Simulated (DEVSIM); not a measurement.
Device: Ru/ZrO2/p-Si capacitor, at 300 K.

Layer 1 from the left is ZrO2, thickness (nm) 26.0. Layer 2 from the left is Si, thickness (nm) 10000, Na (cm⁻³) 6.2e15.

Metal gate on the left, work function 4.7 eV. Fixed charge at the semiconductor interface 1.8e10 cm⁻² (in units of +e); no interface traps.

This is a model device: material constants are rounded textbook-type values typed into the input, and sizes, dopings and lifetimes were drawn at random. Values at 300 K.

ZrO2: gap (eV) 5.7, affinity (eV) 2.6, permittivity 25. Si: gap (eV) 1.124, affinity (eV) 4.05, permittivity 11.7, Nc (cm⁻³) 2.86e19, Nv (cm⁻³) 3.1e19.

Model (solved in DEVSIM): 1D Poisson equation in equilibrium, Boltzmann statistics, complete ionisation; no quantum confinement or tunnelling. Metal contacts follow the ideal Schottky-Mott rule: no Fermi-level pinning, no interface dipoles.

Problem. What does the simulation give for the minimum of the low-frequency capacitance, the flat-band voltage, the threshold voltage (band bending 2φF)?

Solution. minimum of the low-frequency capacitance 0.0304 μF/cm²; flat-band voltage -0.26 V; threshold voltage (band bending 2φF) 0.47 V.
